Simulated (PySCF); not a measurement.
Troubleshooting PySCF: a failed run on As (Pm-3m, 1 atom in the cell). The aim is a self-consistent single point with DFT PBESOL, a Gaussian basis, GTH pseudopotentials gth-pbe, FFT density fitting with multigrid.

Cell that was meant: a = 2.7321 Å, b = 2.7321 Å, c = 2.7321 Å, α = 90.00°, β = 90.00°, γ = 90.00°.

Part of the input:

```python
As      1.3660345      1.3660345      1.3660345
''',
    unit='Angstrom',
    basis='gth-cc-dzvp',
    pseudo='gth-pbe',
    ke_cutoff=50,
    precision=1e-06,
```

Log, with long lists cut:

```
Traceback (most recent call last):
   [... frames left out ...]
pyscf.lib.exceptions.BasisNotFoundError: Basis for As not found in pyscf/pbc/gto/basis/gth-cc-dzvp.dat

During handling of the above exception, another exception occurred:

Traceback (most recent call last):
   [... frames left out ...]
KeyError: 'Basis set gth-cc-dzvp does not exist'

During handling of the above exception, another exception occurred:

Traceback (most recent call last):
   [... frames left out ...]
pyscf.lib.exceptions.BasisNotFoundError: Basis set not found for As in gth-cc-dzvp
```

Task: From the messages shown, name the fault and mend the input.

Result: The fault is a basis set that does not cover the element. PySCF finds the file gth-cc-dzvp.dat, but it has no entry for As; the later message that the set does not exist comes from the fallback search in the Basis Set Exchange library. To fix it, choose a basis set that includes As. The program stopped before any SCF iteration.

The sound input it was made from differs as follows (other fixes are possible):
```diff
-    basis='gth-cc-dzvp',
+    basis='gth-szv',
```

With that input, the run converged in 6 iterations: free energy E − TS -170.6033 eV; Fermi level (on the code's own zero) 8.55 eV (DFT PBESOL, Gaussian basis gth-szv, GTH pseudopotentials gth-pbe, FFT density fitting with multigrid).

On the sound input: the starting cell comes from a database of computed structures (which also holds hypothetical and non-ambient phases and stackings), without a prior relaxation at this level. Its lattice was rescaled by a random factor within 2.5 % of one. Values carry the incompleteness of an atom-centred basis.
